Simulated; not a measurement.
System: rock-salt LaN. Method: PBE0 (plane waves, PAW).

Settings: plane-wave cutoff 460 eV, 8×8×8 k mesh, Fermi–Dirac smearing 0.01 eV, scalar-relativistic PAW data made under PBE.

Cell (relaxed at this level):

```cif
data_LaN
_chemical_formula_sum 'La1 N1'
_space_group_name_H-M_alt 'P 1'
_space_group_IT_number 1
_cell_length_a 3.74011
_cell_length_b 3.74011
_cell_length_c 3.74011
_cell_angle_alpha 60.000
_cell_angle_beta 60.000
_cell_angle_gamma 60.000
loop_
_space_group_symop_operation_xyz
  'x, y, z'
loop_
_atom_site_label
_atom_site_type_symbol
_atom_site_fract_x
_atom_site_fract_y
_atom_site_fract_z
_atom_site_occupancy
La1 La 0.00000 0.00000 0.00000 1
N1 N 0.50000 0.50000 0.50000 1
```

### Question
What does this level give for the bulk modulus B0, band gap, Γ–Γ gap and pressure derivative B′ of the bulk modulus?

### Answer

bulk modulus B0: 136 GPa
band gap: 1.41 eV (on the SCF k mesh)
Γ–Γ gap: 4.83 eV
pressure derivative B′ of the bulk modulus: 4.3

Spin–orbit coupling is not included.

The computed numbers hold no vibrational or temperature effects.
